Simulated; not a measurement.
# Effect of biaxial strain −2.00 %, plane normal [001], relaxed out of plane on SnTe

The reference is SnTe in the rock salt structure (space group Fm-3m, No. 225; a = 6.2891 Å). Axes: x, y, z lie along the cube axes.

Perturbation: biaxial strain −2.00 %, plane normal [001], relaxed out of plane (Cartesian); in-plane vectors clamped, the third vector free. The atoms stay on their inversion centres, where symmetry makes the forces zero.

Method: PBEsol, no spin-orbit coupling. k-mesh 13×13×13 (Γ-centred); smearing 0.05 eV (Fermi–Dirac).

```csv
quantity,base,changed,shift
space group,Fm-3m (No. 225),I4/mmm (No. 139),–
shortest interatomic distance,3.145 Å,3.082 Å,-0.063 Å
energy relative to the base (free energy F),0 meV/atom,+12 meV/atom,+12 meV/atom
"pressure (mean of the normal stresses, compression positive)",-0.01 GPa,2.10 GPa,+2.11 GPa
out-of-plane strain,–,+0.06 %,–
ratio −ε⊥/ε∥,–,0.03,–
mean in-plane stress (compression positive),–,+3.2 GPa,–
```

Spin-orbit coupling, missing from the scalar runs, can matter with Te. No phonon test of stability was made, and the polar off-centring that SnTe shows at low temperature was not tried; it could change the out-of-plane response. The zero or small gap of SnTe can change with the level of theory.
